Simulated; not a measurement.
Consider this model of amorphous Zr₂₀O₄₅Nb₂.

```yaml
crystal:
  lattice:
    - [9.53248, 0.00000, 0.00000]
    - [0.00000, 9.53248, 0.00000]
    - [0.00000, 0.00000, 9.53248]
  atoms:
    - { symbol: Zr, position: [0.57566, 0.75366, 0.21393] }
    - { symbol: Zr, position: [0.89504, 0.77562, 0.36032] }
    - { symbol: Zr, position: [0.25322, 0.61003, 0.30191] }
    - { symbol: Zr, position: [0.68276, 0.98598, 0.57595] }
    - { symbol: Zr, position: [0.48913, 0.66421, 0.56327] }
    - { symbol: Zr, position: [0.17374, 0.25934, 0.19785] }
    - { symbol: Zr, position: [0.25920, 0.33864, 0.57236] }
    - { symbol: Zr, position: [0.40540, 0.01551, 0.76517] }
    - { symbol: Zr, position: [0.81523, 0.61537, 0.72599] }
    - { symbol: Zr, position: [0.99188, 0.16414, 0.47519] }
    - { symbol: Zr, position: [0.64922, 0.34850, 0.44581] }
    - { symbol: Zr, position: [0.78837, 0.90701, 0.92350] }
    - { symbol: Zr, position: [0.40390, 0.08330, 0.36097] }
    - { symbol: Zr, position: [0.77996, 0.11933, 0.22047] }
    - { symbol: Zr, position: [0.80203, 0.51817, 0.07367] }
    - { symbol: Zr, position: [0.72141, 0.22713, 0.82743] }
    - { symbol: Zr, position: [0.09411, 0.09872, 0.82130] }
    - { symbol: Zr, position: [0.18312, 0.87884, 0.08264] }
    - { symbol: Zr, position: [0.15014, 0.48352, 0.93345] }
    - { symbol: Zr, position: [0.16044, 0.72656, 0.66660] }
    - { symbol: O, position: [0.61639, 0.01768, 0.78958] }
    - { symbol: O, position: [0.00870, 0.48966, 0.08848] }
    - { symbol: O, position: [0.62732, 0.12017, 0.36957] }
    - { symbol: O, position: [0.40266, 0.23546, 0.19895] }
    - { symbol: O, position: [0.27573, 0.73169, 0.48117] }
    - { symbol: O, position: [0.27833, 0.44964, 0.13551] }
    - { symbol: O, position: [0.07956, 0.75523, 0.25529] }
    - { symbol: O, position: [0.46393, 0.00609, 0.55740] }
    - { symbol: O, position: [0.29595, 0.18987, 0.72881] }
    - { symbol: O, position: [0.77556, 0.63197, 0.25787] }
    - { symbol: O, position: [0.00411, 0.93629, 0.97638] }
    - { symbol: O, position: [0.56465, 0.82172, 0.99213] }
    - { symbol: O, position: [0.76716, 0.89891, 0.20003] }
    - { symbol: O, position: [0.57954, 0.62786, 0.77053] }
    - { symbol: O, position: [0.44243, 0.29998, 0.47618] }
    - { symbol: O, position: [0.87530, 0.98513, 0.45425] }
    - { symbol: O, position: [0.78657, 0.82850, 0.71985] }
    - { symbol: O, position: [0.13408, 0.26317, 0.97343] }
    - { symbol: O, position: [0.27436, 0.99409, 0.92750] }
    - { symbol: O, position: [0.47239, 0.59242, 0.35160] }
    - { symbol: O, position: [0.30639, 0.52968, 0.64426] }
    - { symbol: O, position: [0.20115, 0.16364, 0.42559] }
    - { symbol: O, position: [0.68462, 0.52050, 0.56279] }
    - { symbol: O, position: [0.96295, 0.69581, 0.54498] }
    - { symbol: O, position: [0.37663, 0.48095, 0.91152] }
    - { symbol: O, position: [0.16863, 0.42504, 0.37800] }
    - { symbol: O, position: [0.75186, 0.11040, 0.01493] }
    - { symbol: O, position: [0.05503, 0.26189, 0.64957] }
    - { symbol: O, position: [0.39299, 0.79481, 0.72765] }
    - { symbol: O, position: [0.02841, 0.56417, 0.77094] }
    - { symbol: O, position: [0.66893, 0.34517, 0.17754] }
    - { symbol: O, position: [0.13691, 0.93717, 0.68382] }
    - { symbol: O, position: [0.23009, 0.03830, 0.20176] }
    - { symbol: O, position: [0.98694, 0.16182, 0.23573] }
    - { symbol: O, position: [0.88126, 0.08653, 0.78242] }
    - { symbol: O, position: [0.84765, 0.29434, 0.40143] }
    - { symbol: O, position: [0.52576, 0.25647, 0.92662] }
    - { symbol: O, position: [0.22054, 0.70014, 0.89575] }
    - { symbol: O, position: [0.68893, 0.21819, 0.61778] }
    - { symbol: O, position: [0.82076, 0.68829, 0.94730] }
    - { symbol: O, position: [0.78715, 0.42294, 0.86849] }
    - { symbol: O, position: [0.46832, 0.91085, 0.27510] }
    - { symbol: O, position: [0.56975, 0.56639, 0.06466] }
    - { symbol: O, position: [0.34226, 0.72160, 0.12699] }
    - { symbol: O, position: [0.64228, 0.79655, 0.47264] }
    - { symbol: Nb, position: [0.44061, 0.67858, 0.90907] }
    - { symbol: Nb, position: [0.47904, 0.37378, 0.07180] }
```

Methods: PBE, scalar-relativistic without spin-orbit coupling; r2SCAN, scalar-relativistic without spin-orbit coupling; HSE06, scalar-relativistic without spin-orbit coupling. Neutral PBE cell, which sets geometry, pressure and energy: sampling: a 2×2×2 Γ-centred mesh; Fermi-Dirac width 0.02 eV; no spin polarisation. Exact exchange is cut at the faces of this 10 Å cell, which leaves hybrid gaps a finite-size error.

The cell was made by melting and quenching with the CHGNet potential and then relaxed with DFT. O atoms were pushed apart under 1.9 Å during the dynamics, to hinder bonds among them. The hot cell started wider than the set density and was brought back towards it in steps. It is the lowest in DFT energy of 2 quenches. It is a model cell: composition and starting density were chosen by hand, and all elements were melted together. No dispersion term was used. Its density started from a set value of 5.23 and ended at 5.23 g/cm³. Cooling (nominally 300 K/ps over its main leg) ran many orders faster than in experiment, which tends to leave more defects and strain. One small periodic cell is one sample of the glass; other quenches scatter about these values. The volume was held where the preparation left it. Cycles of charging lowered its energy after that relaxation.

**Question.** Give the pressure, the energy against reference phases and the spacing of the highest filled and lowest empty levels.

**Answer.** 
The pressure on a 2×2×2 Γ-centred mesh is -1.70 GPa and the largest force and stress component on that mesh (the relaxation ran on the zone centre alone) is 0.10 eV/Å and 1.9 GPa. The energy relative to monoclinic ZrO2 + Nb2O5 (C2/m) (lowest mix at this level among the phases computed, not always the ambient ones) is 175 meV/atom, the level gap on a 2×2×2 Γ-centred mesh (PBE) is 2.93 eV and the level gap at the zone centre (PBE) comes out as 2.98 eV. The level gap at the zone centre (r2SCAN) is 3.34 eV. The level gap at the zone centre (HSE06) comes out as 4.41 eV.

**Question.** At PBE and the zone centre, how localised are the states just below and above the Fermi level (participation number: the atoms over which a state spreads)?

**Answer.** The highest filled state is spread over 10.3 atoms' worth, largest on O53, with weights by element (charge in smoothed Voronoi cells) O 0.94, Zr 0.06, Nb 0.00. The lowest empty state is spread over 6.1 atoms' worth, largest on Nb66, with weights by element (charge in smoothed Voronoi cells) Nb 0.51, O 0.34, Zr 0.15.

At PBE both edges of the gap are thus formed by states on a minority of the atoms. The lowest empty one is the more localised, with about half its weight on the two Nb atoms.

Bonds are counted up to Zr-Zr 3.41 Å, Zr-O 2.76 Å, Zr-Nb 3.27 Å, O-O 1.58 Å, O-Nb 2.53 Å, Nb-Nb 3.12 Å. Two cations that share two anions don't count as bonded, nor two that share one unless they lie closer than Zr-Zr 3.32 Å, Zr-Nb 3.18 Å, Nb-Nb 3.04 Å.

Added carriers, by PBE, scalar-relativistic without spin-orbit coupling on the zone centre alone. Charged cells keep the cell fixed and stand in a uniform background, with no image correction, at a width of 0.01 eV; where the count is odd the moment is locked at 1 μB, unless the neutral cell bore moments. Each starts from the undistorted neutral geometry alone. PBE's self-interaction favours spread-out carriers, so it can miss traps that a hybrid finds.

**Question.** What happens at PBE when the cell takes an extra electron and the atoms relax?

**Answer.** Relaxation lowers the charged cell by 0.23 eV. The largest moves are O32 0.14 Å, O34 0.10 Å, O58 0.09 Å, O39 0.08 Å. The level that holds the added charge spreads over 4.4 atoms' worth, most on Nb66 (weight 0.46): a localised (trapped) carrier, which neighbours of that atom can share. No bond crosses its cut-off with a change of over 0.15 Å (metal-metal contacts aside). Made neutral again at that geometry, the cell lies +0.37 eV from the neutral start.

**Question.** What happens at PBE when the cell takes a hole and the atoms relax?

**Answer.** Relaxation lowers the charged cell by 0.18 eV. The largest moves are O56 0.15 Å, O54 0.15 Å, O53 0.14 Å, O62 0.14 Å. The level that was emptied spreads over 4.8 atoms' worth, most on O53 (weight 0.36): a localised (trapped) carrier, which neighbours of that atom can share. No bond crosses its cut-off with a change of over 0.15 Å (metal-metal contacts aside). Made neutral again at that geometry, the cell lies +0.57 eV from the neutral start.
